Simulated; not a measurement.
## A constructed model of the (111)B surface of zinc-blende GaP, P-terminated, 2x2 Mg adatom at T4 (bottom of the slab: 3 H on 4 bottom sites)

Computed with PBE (plane waves to 420 eV, PAW).

Slab: 36 atoms, 13.9 Å thick at the start with caps and adatoms (thin: gaps and levels are the slab's own); k 3x3x1, smearing 0.025 eV, dipole-corrected; 8 atoms held, the rest relaxed; start symmetry kept, larger cells not searched; spin-polarised, ending with about 0.6 μB a cell, a value that depends on the mesh; orders that need a larger cell were not tried, no spin-orbit, no U. The slab shows no gap over 0.04 eV on its mesh. In PBE it lies 0.07 eV a 1x1 cell over the lowest computed structure of the same composition (2x2 Mg adatom at H3).

```yaml
work_function_of_the_top_face: 4.07 eV
energy_released_by_relaxation: 1.42 eV
cost: very roughly 40 core-minutes
```
